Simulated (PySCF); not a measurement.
PySCF 2.14.0, CCSD(T) (frozen core)/cc-pvdz: Mg(Cl)(OH)(OH2)2 ([OH][Mg](<-[OH2])(<-[OH2])[Cl]), 10 atoms. The geometry is a generated start, not checked to be a minimum at this level.

```yaml
task: ccsd(t)
method: hf
basis: cc-pvdz
two_electron_scheme: exact four-centre integrals
frozen_core: true
mol.max_memory: 400 MB
mf.init_guess: minao (default)
mf.DIIS: CDIIS (default)
mf.diis_space: 8 (default)
mf.conv_tol: 1e-09 (default)
basis_functions: 103
```

Hardware: Arm Neoverse V2, 96 cores on 1 socket, no SMT, 1 L3 cache group.

Run on 32 threads, 1 BLAS thread, it takes 20 s from launch to exit:

```bash
OMP_NUM_THREADS=32 OPENBLAS_NUM_THREADS=1 python -u run.py
```

From its output:

```
[INPUT] num. atoms = 10
[INPUT] num. electrons = 58
number of NR cGTOs = 103
basis = cc-pvdz
method = RHF
initial guess = minao
DIIS = <class 'pyscf.scf.diis.CDIIS'>
diis_space = 8
direct_scf = True
direct_scf_tol = 1e-13
max_memory 400 MB (current use 107 MB)
integrals held in memory: True
CCSD nocc = 16, nmo = 90
diis_space = 6
max_memory 400 MB (current use 308 MB)
...
init E= -886.904611575161
    CPU time for initialize scf      1.29 sec, wall time      0.08 sec
cycle= 1 E= -886.652022378034  delta_E= 0.253  |g|= 0.804  |ddm|= 2.45
    CPU time for cycle= 1      0.08 sec, wall time      0.00 sec
cycle= 2 E= -886.753426344028  delta_E= -0.101  |g|= 0.452  |ddm|= 0.786
    CPU time for cycle= 2      0.10 sec, wall time      0.01 sec
cycle= 3 E= -886.790239026926  delta_E= -0.0368  |g|= 0.0591  |ddm|= 0.282
    CPU time for cycle= 3      0.10 sec, wall time      0.01 sec
cycle= 4 E= -886.791217516829  delta_E= -0.000978  |g|= 0.0143  |ddm|= 0.0561
    CPU time for cycle= 4      0.10 sec, wall time      0.01 sec
cycle= 5 E= -886.791287311566  delta_E= -6.98e-05  |g|= 0.0043  |ddm|= 0.0178
    CPU time for cycle= 5      0.10 sec, wall time      0.01 sec
cycle= 6 E= -886.791292619343  delta_E= -5.31e-06  |g|= 0.00121  |ddm|= 0.0041
    CPU time for cycle= 6      0.10 sec, wall time      0.01 sec
cycle= 7 E= -886.791293311274  delta_E= -6.92e-07  |g|= 0.000342  |ddm|= 0.00176
    CPU time for cycle= 7      0.10 sec, wall time      0.01 sec
cycle= 8 E= -886.791293376734  delta_E= -6.55e-08  |g|= 8.96e-05  |ddm|= 0.000589
    CPU time for cycle= 8      0.10 sec, wall time      0.01 sec
cycle= 9 E= -886.791293382357  delta_E= -5.62e-09  |g|= 1.75e-05  |ddm|= 0.000186
    CPU time for cycle= 9      0.10 sec, wall time      0.01 sec
...
    CPU time for CCSD iter     11.55 sec, wall time      1.05 sec
cycle = 6  E_corr(CCSD) = -0.803457166183192  dE = 0.000100114325  norm(t1,t2) = 0.00046078
    CPU time for CCSD iter     11.48 sec, wall time      1.05 sec
cycle = 7  E_corr(CCSD) = -0.803445356850179  dE = 1.1809333e-05  norm(t1,t2) = 0.000131954
    CPU time for CCSD iter     11.92 sec, wall time      1.06 sec
cycle = 8  E_corr(CCSD) = -0.803448641027574  dE = -3.28417739e-06  norm(t1,t2) = 5.91115e-05
    CPU time for CCSD iter     11.33 sec, wall time      1.05 sec
cycle = 9  E_corr(CCSD) = -0.803452187829452  dE = -3.54680188e-06  norm(t1,t2) = 2.83292e-05
    CPU time for CCSD iter     11.48 sec, wall time      1.05 sec
cycle = 10  E_corr(CCSD) = -0.803451833579757  dE = 3.54249695e-07  norm(t1,t2) = 1.04878e-05
    CPU time for CCSD iter     11.48 sec, wall time      1.06 sec
cycle = 11  E_corr(CCSD) = -0.803451955697775  dE = -1.22118018e-07  norm(t1,t2) = 4.59396e-06
    CPU time for CCSD iter     11.74 sec, wall time      1.05 sec
cycle = 12  E_corr(CCSD) = -0.803451893859557  dE = 6.18382181e-08  norm(t1,t2) = 1.77436e-06
    CPU time for CCSD iter     11.47 sec, wall time      1.06 sec
    CPU time for CCSD    137.42 sec, wall time     12.33 sec
CCSD converged
CCSD converged: True
wall of the CCSD part: 13.136 s
    CPU time for CCSD(T)     39.06 sec, wall time      6.20 sec
wall of the (T) part: 6.212 s
wall after the SCF: 19.347 s
```

Times are wall-clock medians of two to five runs, from launch to exit, with nothing else on the machine. Unless noted, each process is bound to its own block of adjacent cores. The times hold for this build (PyPI wheel: OpenMP (GNU), a bundled serial OpenBLAS 0.3.3 under its C layer, NumPy's threaded OpenBLAS held to generic ARMv8 kernels, libcint, Libxc). Scratch files lie in a memory file system.

Question: Read the timing block: which change would cut the largest part, on the same cores and with the result kept within 1.0 meV/atom in energy?

Answer: The largest part is CCSD iterations and the steps ahead of them, 62 % of the time from launch to exit. It holds 12 iterations of about 1 s. One change that relieves it (others may too): going from mol.max_memory = 400 MB to mol.max_memory = 1500 MB, one of the fastest among the values tried that keep the result: 20 s to 11 s (1.8× as fast). The largest move is in CCSD iterations and the steps ahead of them: 12 s to 3.5 s. These two results differ by: energy equal as printed. Others tried: mol.max_memory = 32000 MB (11 s); mol.max_memory = 4000 MB (11 s); mol.max_memory = 700 MB (13 s). Repeats scatter by up to 9 %. 5 planned settings were not run, for want of time.
